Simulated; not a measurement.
# Rb under a change: 6 layers

Take Rb in the bcc (W type) structure (space group Im-3m, No. 229; a = 5.6710 Å) as the base. Axes: x, y, z lie along the cube axes.

It is then changed as follows: a free-standing slab of 6 layers (6 atoms, 1 a layer) is cut normal to [110], with 15 Å of vacuum and the in-plane cell held at bulk; forces were under the threshold from the start, so the atoms kept their bulk positions.

Level of theory: PBE (PAW, without spin-orbit coupling). Settings: 10×10×1 k-points, 0.05 eV Fermi–Dirac smearing, for the changed cell.

```csv
quantity,base,changed,shift
layer's space group (with vacuum),–,Cmme (No. 67),–
band gap,zero,zero,–
excess energy per area of both faces (slab less bulk energy over the cell's area: twice a surface energy) (uncertain by up to 0.04 J/m²),–,0.16 J/m²,–
thickness between the outermost nuclei,–,20.05 Å,–
```

Cost of the whole job for the changed cell (relaxation, final SCF and bands): roughly 2.1 core-minutes.

The excess energy carries the mismatch between the slab's and the bulk's meshes. Stability against distortions was not tested. All final runs are without spin polarisation.
